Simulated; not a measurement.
The structure below was relaxed with PBE/PAW, scalar-relativistic without spin-orbit coupling, earlier PAW set.

```
CELL_PARAMETERS angstrom
      0.00000     2.86866     2.86866
      2.86866     0.00000     2.86866
      2.86866     2.86866     0.00000
ATOMIC_POSITIONS crystal
  Se 0.00000 0.00000 0.00000
  Cd 0.50000 0.50000 0.50000
```

### Question
Find the space group and the Wyckoff positions.

### Answer
Space group Fm-3m (No. 225); a = b = c = 5.7373 Å, α = β = γ = 90.00°

```json
[
 {"atom": "Se", "site": "4a", "symmetry": "m-3m", "x": "0.0000", "y": "0.0000", "z": "0.0000"},
 {"atom": "Cd", "site": "4b", "symmetry": "m-3m", "x": "0.5000", "y": "0.5000", "z": "0.5000"}
]
```

Whether these cells are dynamically stable was not tested. The final runs are not spin-polarised. The cell was made from CdO by this change: O → Se; the result is a model cell, its experimental status unchecked. This is not the structure that CdSe has at room temperature and ambient pressure.
